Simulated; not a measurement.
A periodic model of amorphous In10Ga10Zn5O35:

```
CELL_PARAMETERS angstrom
      9.06835     0.00000     0.00000
      0.00000     9.06835     0.00000
      0.00000     0.00000     9.06835
ATOMIC_POSITIONS crystal
  In 0.66168 0.40374 0.47057
  In 0.23835 0.91302 0.38702
  In 0.03826 0.22417 0.43512
  In 0.49414 0.21863 0.89064
  In 0.55261 0.04206 0.52760
  In 0.68842 0.47479 0.13740
  In 0.36931 0.41413 0.62701
  In 0.01735 0.57055 0.55510
  In 0.37035 0.94469 0.03123
  In 0.87608 0.24896 0.85730
  Ga 0.16415 0.11753 0.74194
  Ga 0.74459 0.06111 0.17318
  Ga 0.90170 0.90321 0.65696
  Ga 0.07810 0.53077 0.20997
  Ga 0.10288 0.15734 0.10588
  Ga 0.40305 0.27004 0.26682
  Ga 0.44108 0.58913 0.94895
  Ga 0.40552 0.62610 0.30332
  Ga 0.29065 0.79261 0.69638
  Ga 0.00777 0.80383 0.01186
  Zn 0.62641 0.73575 0.55867
  Zn 0.79620 0.77055 0.30568
  Zn 0.70430 0.85610 0.91359
  Zn 0.13401 0.47518 0.87014
  Zn 0.74540 0.54983 0.80418
  O  0.11970 0.62550 0.02961
  O  0.13964 0.91846 0.62656
  O  0.88746 0.18250 0.08799
  O  0.21190 0.59802 0.67890
  O  0.10649 0.24883 0.90591
  O  0.13632 0.96352 0.01326
  O  0.17187 0.63897 0.36367
  O  0.43843 0.50508 0.13476
  O  0.93513 0.46775 0.76802
  O  0.68144 0.35237 0.92734
  O  0.83828 0.86729 0.11602
  O  0.18320 0.27545 0.60608
  O  0.64147 0.64842 0.96433
  O  0.87907 0.57329 0.21077
  O  0.41632 0.82576 0.53609
  O  0.87914 0.75068 0.51449
  O  0.34383 0.17721 0.09157
  O  0.90749 0.79275 0.83220
  O  0.06662 0.04363 0.30273
  O  0.37268 0.11071 0.39770
  O  0.37263 0.81546 0.22351
  O  0.37562 0.76627 0.87876
  O  0.59388 0.54555 0.64971
  O  0.71228 0.98737 0.36090
  O  0.40658 0.43391 0.40469
  O  0.36554 0.42037 0.85825
  O  0.56315 0.24893 0.63575
  O  0.60214 0.02720 0.01049
  O  0.61777 0.63260 0.35237
  O  0.94250 0.10798 0.68194
  O  0.13679 0.33337 0.23703
  O  0.68389 0.91248 0.68173
  O  0.89206 0.39382 0.46625
  O  0.62429 0.28078 0.26282
  O  0.35563 0.05647 0.79483
```

Methods: PBE, scalar-relativistic without spin-orbit coupling; r2SCAN, scalar-relativistic without spin-orbit coupling; HSE06, scalar-relativistic without spin-orbit coupling. Neutral PBE cell, which sets geometry, pressure and energy: sampling: a 2×2×2 Γ-centred mesh; Fermi-Dirac width 0.02 eV; no spin polarisation. Exact exchange is cut at the faces of this 9 Å cell, which leaves hybrid gaps a finite-size error.

It comes from a melt-quench run on a machine-learned potential (CHGNet), relaxed afterwards by DFT. O atoms were pushed apart under 1.9 Å during the dynamics, to hinder bonds among them. The hot cell started wider than the set density and was brought back towards it in steps. It is the lowest in DFT energy of 2 quenches. It is a model cell: composition and starting density were chosen by hand, and all elements were melted together. No dispersion term was used. Its density started from a set value of 6.08 and ended at 6.08 g/cm³. Cooling (nominally 170 K/ps over its main leg) ran many orders faster than in experiment, which tends to leave more defects and strain. A cell of this size samples the disorder only roughly. The volume was held where the preparation left it.

Question: Give the pressure, the energy against reference phases and the spacing of the highest filled and lowest empty levels.

Answer: 
| Property | Result |
|---|---|
| Pressure on a 2×2×2 Γ-centred mesh | 1.51 GPa |
| Largest force and stress component on that mesh (the relaxation ran on the zone centre alone) | 0.08 eV/Å and 2.9 GPa |
| Energy relative to spinel ZnGa2O4 + bixbyite In2O3 (lowest mix at this level among the phases computed, not always the ambient ones) | 0.166 eV/atom |
| Level gap on a 2×2×2 Γ-centred mesh (PBE) | 0.77 eV |
| Level gap at the zone centre (PBE) | 0.84 eV |
| Level gap at the zone centre (r2SCAN) | 1.31 eV |
| Level gap at the zone centre (HSE06) | 2.43 eV |
| Distance between the nearest levels spread over more than a fifth of the atoms or a third of the atoms of their main element (six at least) (PBE, zone centre) | 1.03 eV |

Question: At PBE and the zone centre, how localised are the states just below and above the Fermi level (participation number: the atoms over which a state spreads)?

Answer: The highest filled state is spread over 9.3 atoms' worth, largest on O39, with weights by element (charge in smoothed Voronoi cells) O 0.81, Zn 0.14, Ga 0.02. The lowest empty state is spread over 54.8 atoms' worth, largest on In10, with weights by element (charge in smoothed Voronoi cells) O 0.53, In 0.25, Ga 0.15.

At PBE the levels at the filled edge of the gap are localised (band-tail or defect states).

Bonds are counted up to In-In 3.12 Å, In-Ga 2.90 Å, In-Zn 2.90 Å, In-O 2.76 Å, Ga-Ga 2.68 Å, Ga-Zn 2.68 Å, Ga-O 2.32 Å, Zn-Zn 2.68 Å, Zn-O 2.26 Å, O-O 1.58 Å. Two cations that share two anions don't count as bonded, nor two that share one unless they lie closer than In-In 3.04 Å, In-Ga 2.82 Å, In-Zn 2.82 Å, Ga-Ga 2.61 Å, Ga-Zn 2.61 Å, Zn-Zn 2.61 Å.

Added carriers, by PBE, scalar-relativistic without spin-orbit coupling on the zone centre alone. Charged cells keep the cell fixed and stand in a uniform background, with no image correction, at a width of 0.01 eV; where the count is odd the moment is locked at 1 μB, unless the neutral cell bore moments. Each starts from the undistorted neutral geometry alone. PBE's self-interaction favours spread-out carriers, so it can miss traps that a hybrid finds.

Question: What happens at PBE when the cell takes an extra electron and the atoms relax?

Answer: Relaxation lowers the charged cell by 0.02 eV. The largest moves are Ga12 0.07 Å, O59 0.04 Å, O36 0.03 Å, O32 0.03 Å. The level that holds the added charge spreads over 54.6 atoms' worth, most on In10 (weight 0.03): a carrier spread over the cell. No bond crosses its cut-off with a change of over 0.15 Å (metal-metal contacts aside). Made neutral again at that geometry, the cell lies +0.02 eV from the neutral start.

Question: What happens at PBE when the cell takes a hole and the atoms relax?

Answer: Relaxation lowers the charged cell by 0.25 eV. The largest moves are O36 0.62 Å, Ga12 0.53 Å, Zn22 0.29 Å, Ga20 0.22 Å. The level that was emptied spreads over 3.8 atoms' worth, most on O39 (weight 0.38): a localised (trapped) carrier, which neighbours of that atom can share. Bonds broken: Ga12-O36, Ga15-O42, Zn22-O39, Zn23-O57. Bonds formed: Ga12-O59, Ga16-O56. Made neutral again at that geometry, the cell lies +0.75 eV from the neutral start (a closed shell was imposed there, with levels 0.09 eV apart, so this is an upper bound).
